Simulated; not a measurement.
## HgTe under a change: tensor shear ε_xy = +2.35 %

The parent structure is HgTe in the zinc blende structure (space group F-43m, No. 216; a = 6.651 Å). Axes: x, y, z lie along the cube axes.

The change: tensor shear ε_xy = +2.35 % (engineering shear γ = 0.0470), atoms relaxed at fixed cell.

All numbers come from PBE (PAW, without spin-orbit coupling). k-mesh 12×12×12 (Γ-centred); smearing 0.05 eV (Fermi–Dirac).

The volume per atom drops by 0.02 Å³, from 36.77 Å³ to 36.75 Å³ and the space group changes from F-43m (No. 216) to Imm2 (No. 44). The shortest interatomic distance shrinks by 0.009 Å (2.880 Å → 2.871 Å) and the energy grows by 4.9 meV/atom. The band gap remains zero and the valley order (the lowest conduction-band minima on the path, energy above the VBM, named in the base's zone) is Γ 0.01 eV; L along [1-1-1] 0.46 eV; L along [111] 0.79 eV. The largest internal atomic displacement amounts to 0.030 Å and the stress (xx, yy, zz, yz, xz, xy; compression positive) is (0.0, 0.0, 0.0, 0.0, 0.0, -0.9) GPa (rough).

Final structure:

```
CELL_PARAMETERS angstrom
      0.07815     3.32533     3.32533
      3.32533     0.07815     3.32533
      3.40347     3.40347     0.00000
ATOMIC_POSITIONS crystal
  Te 0.75456 0.75456 0.74544
  Hg 0.99544 0.99544 0.00456
```

Without a gap, meshes like the base's 12×12×12 leave anisotropic stresses uncertain by several tenths of a GPa, and small strain energies with them. Spin-orbit coupling, missing from the scalar runs, can matter with Hg and Te. The cells carry an imposed strain or load. No phonon test of stability was made. All final runs are without spin polarisation. Gaps under 0.05 eV, about the width of the smearing, are given as zero. The zero or small gap of HgTe can change with the level of theory.
